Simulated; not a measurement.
The parent structure is InAs in the zinc blende structure (space group F-43m, No. 216; a = 6.0261 Å). Axes: x, y, z lie along the cube axes.

Method: DFT with LDA, PAW potentials and a 420 eV plane-wave cutoff, scalar-relativistic without spin-orbit coupling. At this level unstrained InAs wrongly has no gap: the s-like level at Γ lies below the p-like valence-band top. The Γ energies listed for the strained cells therefore belong to a p-like level split off by the strain, not to the s-like conduction valley of real InAs, and their small differences are not meaningful.

Strains are applied to the cell and any free atomic positions relax.

One change was made to it. Results:

| quantity | base | after |
|---|---|---|
| energy relative to the base (free energy F) | 0 meV/atom | +0.9 meV/atom |
| valley order (the lowest conduction-band minima on the path, energy above the VBM, named in the base's zone) | – | Γ 0.04 eV; L along [1-11] 0.72 eV; L along [11-1] 0.86 eV; X along [001] 1.36 eV |
| pressure (mean of the normal stresses, compression positive) | 0.0 GPa | 0.0 GPa |
| shortest interatomic distance | 2.609 Å | 2.605 Å |

Q: Which of these changes matches the shifts?
A. tensor shear ε_xy = +1.43 %
B. tensor shear ε_xy = +1.71 %
C. tensor shear ε_xy = +0.86 %

A: C, tensor shear ε_xy = +0.86 %. For comparison, the valley order in the other runs: tensor shear ε_xy = +1.43 % gives Γ 0.03 eV; L along [1-1-1] 0.62 eV; L along [111] 0.85 eV; X along [001] 1.26 eV; tensor shear ε_xy = +1.71 % gives Γ 0.04 eV; L along [1-1-1] 0.59 eV; L along [111] 0.87 eV; X along [001] 1.23 eV.

Whether these cells are dynamically stable was not tested. All final runs are without spin polarisation.
